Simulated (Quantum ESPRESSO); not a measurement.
Parameter sweep on NbC (Fm-3m, 2 atoms in the cell)

```
CELL_PARAMETERS angstrom
      0.00000     2.23782     2.23782
      2.23782     0.00000     2.23782
      2.23782     2.23782     0.00000
ATOMIC_POSITIONS crystal
  Nb 0.00000 0.00000 0.00000
  C  0.50000 0.50000 0.50000
```

Base run A: PBE, SSSP 1.1.2 precision (PBE) pseudopotentials run with Quantum ESPRESSO, self-consistent single point.

Its settings: ecutwfc = 60 Ry; ecutrho = 480 Ry; occupations = smearing; smearing = fermi-dirac; degauss = 0.0073499 Ry; potentials = {Nb: Nb.pbe-spn-kjpaw_psl.0.3.0.UPF, C: C.pbe-n-kjpaw_psl.1.0.0.UPF}; K_POINTS = automatic 17 17 17 0 0 0; conv_thr = 1e-10 Ry.

The starting cell comes from a database of computed structures (which also holds hypothetical and non-ambient phases and stackings), without a prior relaxation at this level. Its lattice was rescaled by a random factor within 2.5 % of one. Spin polarisation is off.

Run A gave: pressure (GPa) 2.24.

Runs:
- B: ecutwfc: 60 Ry → 40 Ry; ecutrho: 480 Ry → 320 Ry; pseudopotentials: {Nb: Nb.pbe-spn-kjpaw_psl.0.3.0.UPF, C: C.pbe-n-kjpaw_psl.1.0.0.UPF} → {Nb: nb_lda_v1.uspp.F.UPF, C: c_lda_v1.2.uspp.F.UPF} [LDA (PZ)]
- C: input_dft: default → pbesol [PBEsol]
- D: input_dft: default → rpbe [RPBE]
- E: input_dft: default → revpbe [revPBE]
- F: input_dft: default → blyp [BLYP]
- G: input_dft: default → wc [Wu-Cohen GGA]
- H: input_dft: default → pw91 [PW91]
- I: input_dft: default → vdw-df2 [vdW-DF2]
- J: input_dft: default → vdw-df-cx [vdW-DF-cx]
- K: input_dft: default → rvv10 [rVV10]

What does run K change against A?

The pressure goes from 2.24 to 8.45 GPa.

What does run B change against A?

The pressure goes from 2.24 to -10.42 GPa.

What does run F change against A?

The pressure goes from 2.24 to 12.90 GPa.

```csv
run,pressure (GPa)
A,2.24
B,-10.42
C,-4.97
D,5.99
E,4.98
F,12.90
G,-3.67
H,2.54
I,18.59
J,-3.04
K,8.45
```
